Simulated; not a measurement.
# A computed series for BaF2: response to strain

Base system: BaF₂ in the fluorite structure (space group Fm-3m, No. 225).

```
CELL_PARAMETERS angstrom
      0.00000     3.12321     3.12321
      3.12321     0.00000     3.12321
      3.12321     3.12321     0.00000
ATOMIC_POSITIONS crystal
  Ba 0.00000 0.00000 0.00000
  F  0.25000 0.25000 0.25000
  F  0.75000 0.75000 0.75000
```

Cartesian axes are those of the cell as printed.

Strains are applied to the cell and any free atomic positions relax; under biaxial strain the out-of-plane vector relaxes too; under stress the whole cell relaxes.

The values are results of PBE, without spin-orbit coupling, not measurements.

Notes on the quantities. pressure: mean of the normal stresses, compression positive.

| case | band gap | space group | gap character | pressure |
|---|---|---|---|---|
| base | 6.73 eV | Fm-3m (No. 225) | indirect, a point along ⟨110⟩, about 0.6 Å⁻¹ from Γ → Γ | 0.00 GPa |
| biaxial strain −2.59 %, plane normal [001], relaxed out of plane | 6.80 eV | I4/mmm (No. 139) | indirect, k = (0.222, 0.222, 0.222) in the run's primitive reciprocal basis → Γ | 1.67 GPa |
| biaxial strain −1.43 %, plane normal [001], relaxed out of plane | 6.78 eV | I4/mmm (No. 139) | indirect, k = (0.222, 0.222, 0.222) in the run's primitive reciprocal basis → Γ | 0.91 GPa |
| biaxial strain −1.16 %, plane normal [001], relaxed out of plane | 6.77 eV | I4/mmm (No. 139) | indirect, k = (0.222, 0.222, 0.222) in the run's primitive reciprocal basis → Γ | 0.73 GPa |
| biaxial strain −4.44 %, plane normal [110], relaxed out of plane | 6.84 eV | Immm (No. 71) | indirect, Σ₀–Γ (50 % along) → Γ | 3.06 GPa |
| isotropic strain −2.75 % | 7.10 eV | Fm-3m (No. 225) | – | 5.51 GPa |
| isotropic strain +2.24 % | 6.43 eV | Fm-3m (No. 225) | indirect, a point along ⟨110⟩, about 0.6 Å⁻¹ from Γ → Γ | -3.06 GPa |
| tensor shear ε_xz = −2.89 % | 6.71 eV | Immm (No. 71) | indirect, k = (0.222, 0.444, 0.222) in the run's primitive reciprocal basis → Γ | 0.10 GPa |
| uniaxial stress, 3 GPa compression along x | 6.68 eV | I4/mmm (No. 139) | indirect, S₀–Γ (50 % along) → Γ | – |
| uniaxial stress, 8 GPa tension along z | 6.08 eV | I4/mmm (No. 139) | indirect, Γ–X (54 % along) → Γ | – |

Stability under load was not tested beyond the relaxation. Labels are those of the standard path for the cell's own space group.
